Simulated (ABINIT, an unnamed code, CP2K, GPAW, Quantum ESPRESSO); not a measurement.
## One structure in several programs: GaAs (F-43m, 2 atoms in the cell)

Self-consistent single point, at a second geometry (lattice scaled by 0.98). First geometry:

```xyz
2
Lattice="0.0000 2.9346 2.9346 2.9346 0.0000 2.9346 2.9346 2.9346 0.0000" Properties=species:S:1:pos:R:3 pbc="T T T"
Ga     0.0000     0.0000     0.0000
As     1.4673     1.4673     1.4673
```

Shared settings, as the unnamed code writes them: kpoints.mp_grid.grid = 7 7 7; scf.occupations.method = gaussian; scf.occupations.width = 0.0147 Ry. Potentials and cutoffs stand in the table.

```tsv
code	model	ΔF from the first geometry (meV/atom)	pressure (GPa)	cutoff
unnamed code	PBE, default PAW files	-16.7	-0.20	default
ABINIT	PBE, norm-conserving pseudopotentials (PseudoDojo nc-sr-05 PBE standard)	-16.0	-0.09	84 Ry
CP2K	PBE, GPW, DZVP-MOLOPT-SR-GTH basis, GTH-PBE potentials (GTH_POTENTIALS)	-10.7	0.58	grid 600 Ry
GPAW	PBE, GPAW PAW datasets PBE (gpaw-data 1.0.1)	-11.1	0.57	600 eV
Quantum ESPRESSO	PBE, SSSP 1.1.2 efficiency (PBE) pseudopotentials	-15.7	-0.15	70 Ry
```

No clean gap comes from ABINIT, CP2K, GPAW and Quantum ESPRESSO: levels at the Fermi energy touch, overlap or are partly filled at this smearing.

The spread over the programs that give each value: ΔF from the first geometry within 6.0 meV/atom; pressure within 0.78 GPa.

CP2K uses small atom-centred bases, whose incompleteness enters pressures, forces and empty levels differently from a plane-wave cutoff. The unnamed code's pressure is given at a fixed set of plane waves, as the other plane-wave codes print theirs; with its correction for the finite basis it is -0.17 GPa.

The starting cell comes from a database of computed structures (which also holds hypothetical and non-ambient phases and stackings), without a prior relaxation at this level. Its lattice was rescaled by a random factor within 2.5 % of one. For this run, on top of that: lattice scaled by 0.98.

Left out of this page: Elk and FLEUR (not drawn, or without a comparable value); SIESTA (unsound by tests on forces, stress, charge or solver warnings).

Keys are those of the unnamed code.
